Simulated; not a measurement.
**SrCl2: response to strain**

Base system: SrCl2 in the fluorite structure (space group Fm-3m, No. 225).

```
CELL_PARAMETERS angstrom
      0.00000     3.52050     3.52050
      3.52050     0.00000     3.52050
      3.52050     3.52050     0.00000
ATOMIC_POSITIONS crystal
  Sr 0.00000 0.00000 0.00000
  Cl 0.25000 0.25000 0.25000
  Cl 0.75000 0.75000 0.75000
```

Cartesian axes are those of the cell as printed.

Strains are applied to the cell and any free atomic positions relax; under biaxial strain the out-of-plane vector relaxes too.

Level of theory: PBE (PAW; 420 eV plane waves; spin-orbit coupling left out).

| biaxial strain, plane normal [001], relaxed out of plane (%) | out-of-plane strain (%) |
|---|---|
| 0 | 0.00 |
| 0.5 | -0.25 |
| 1 | -0.50 |
| 1.5 | -0.73 |
| 2 | ? |
| 2.5 | -1.16 |
| 3 | -1.37 |

Fit ε⊥ = −νε + γε² (strains in %) to the rows shown and predict the withheld row.

Least squares on the printed values gives ν = 0.52 (the biaxial Poisson response) and γ = 0.020 (largest residual 0.00 %); this predicts -0.95 %, and the run gives -0.96 %, in agreement.

No phonon test of stability was made.
